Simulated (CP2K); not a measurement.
**Short convergence ladders for PbTiO₃ (P4mm, 5 atoms in the cell)**

```
CELL_PARAMETERS angstrom
      3.98985     0.00000     0.00000
      0.00000     3.98985     0.00000
      0.00000     0.00000     3.98985
ATOMIC_POSITIONS crystal
  Ti 0.50000 0.50000 0.51253
  Pb 0.00000 0.00000 0.00000
  O  0.50000 0.00000 0.50000
  O  0.00000 0.50000 0.50000
  O  0.50000 0.50000 0.00000
```

Base method: PBE, GPW, DZVP-MOLOPT-SR-GTH basis, GTH-PBE potentials (GTH_POTENTIALS) (CP2K).

Base settings: CUTOFF = 600 Ry; REL_CUTOFF = 50 Ry; SMEAR/METHOD = FERMI_DIRAC; ELECTRONIC_TEMPERATURE = 232.09 K; KPOINTS/SCHEME = MONKHORST-PACK 2 2 2; GAMMA_CENTERED = T; XC_FUNCTIONAL = PBE; Ti/BASIS_SET = DZVP-MOLOPT-SR-GTH; Ti/POTENTIAL = GTH-PBE-q12; Pb/BASIS_SET = DZVP-MOLOPT-SR-GTH.

**The setting basis**

Level: DFT PBE, GPW. The two MOLOPT-SR-GTH rows use GTH-PBE potentials from GTH_POTENTIALS, the other three those from POTENTIAL_UZH, so differences between the two families needn't come from the basis alone.

Moved along: Ti/BASIS_SET, Pb/BASIS_SET, O/BASIS_SET.

The second cell is the first with its lattice scaled by 0.98.

The mesh stays at the base's, so the ladder's end is converged at best in this setting alone.

The sets are ordered by size and need not be nested.

Only quantities that move along the ladder and can be compared are tabulated; the gap is left out on so coarse a mesh.

| basis (functions) | energy of the compressed cell less the first (meV/atom) | pressure (GPa) | largest difference of a force vector from the last step's (eV/Å) |
|---|---|---|---|
| SZV-MOLOPT-SR-GTH (26) | 37.64 | 2.11 | 1.392 |
| DZVP-MOLOPT-PBE-GTH-q12; DZVP-MOLOPT-PBE-GTH-q4; DZVP-MOLOPT-PBE-GTH-q6 (78) | 32.59 | 1.29 | 0.037 |
| DZVP-MOLOPT-SR-GTH (78) | 26.05 | -0.01 | 0.067 |
| TZVP-MOLOPT-PBE-GTH-q12; TZVP-MOLOPT-PBE-GTH-q4; TZVP-MOLOPT-PBE-GTH-q6 (103) | 31.70 | 1.13 | 0.015 |
| TZV2P-MOLOPT-PBE-GTH-q12; TZV2P-MOLOPT-PBE-GTH-q4; TZV2P-MOLOPT-PBE-GTH-q6 (158) | 29.66 | 0.73 | 0.000 |

Coarsest basis (functions) that holds the pressure within 1 GPa of the last step, with all finer ones: DZVP-MOLOPT-PBE-GTH-q12; DZVP-MOLOPT-PBE-GTH-q4; DZVP-MOLOPT-PBE-GTH-q6 (78); the step before is off by 1.4 GPa.

Coarsest basis (functions) that holds the forces within 0.02 eV/Å: not settled: the last two steps still differ by 0.015 eV/Å, over half the tolerance, so the ladder does not show it.

Coarsest basis (functions) that holds the energy of the compressed cell less the first within 1 meV/atom: not settled: the last two steps still differ by 2.0 meV/atom, over half the tolerance, so the ladder does not show it.

**The setting rel cutoff**

The second cell is the first with its lattice scaled by 0.98.

The mesh stays at the base's, so the ladder's end is converged at best in this setting alone.

Only quantities that move along the ladder and can be compared are tabulated; the gap is left out on so coarse a mesh.

```tsv
REL_CUTOFF	free energy less the last step's (meV/atom)	energy of the compressed cell less the first (meV/atom)	pressure (GPa)	largest difference of a force vector from the last step's (eV/Å)
20 Ry	5.63	24.17	-0.47	0.066
30 Ry	0.12	26.00	-0.02	0.006
40 Ry	0.00	26.04	-0.01	0.000
50 Ry	0.00	26.05	-0.01	0.000
60 Ry	0.00	26.05	-0.01	0.000
80 Ry	0.00	26.05	-0.01	0.000
100 Ry	0.00	26.05	-0.01	0.000
```

Coarsest REL_CUTOFF that holds the free energy within 1 meV/atom of the last step, with all finer ones: 30 Ry; the step before is off by 5.6 meV/atom.

Coarsest REL_CUTOFF that holds the forces within 0.01 eV/Å of the last step, with all finer ones: 30 Ry; the step before is off by 0.066 eV/Å.

Coarsest REL_CUTOFF that holds the energy of the compressed cell less the first within 0.2 meV/atom of the last step, with all finer ones: 30 Ry; the step before is off by 1.9 meV/atom.

On the base run: the starting cell has typed, rounded lattice constants, without a prior relaxation at this level. Its lattice was rescaled by up to half a per cent. It is the cubic perovskite cell with Ti moved a little off its site on purpose, which gives P4mm, and not the relaxed tetragonal phase. Values carry the incompleteness of an atom-centred basis. In the base run, forces exceed 1 eV/Å. The mesh is very coarse (it stands for a supercell whose shortest vector is 8 Å): a converged loop gives no converged values here.

Left out of this page: 1 run of the series unsound by tests on forces, stress, charge or solver warnings.
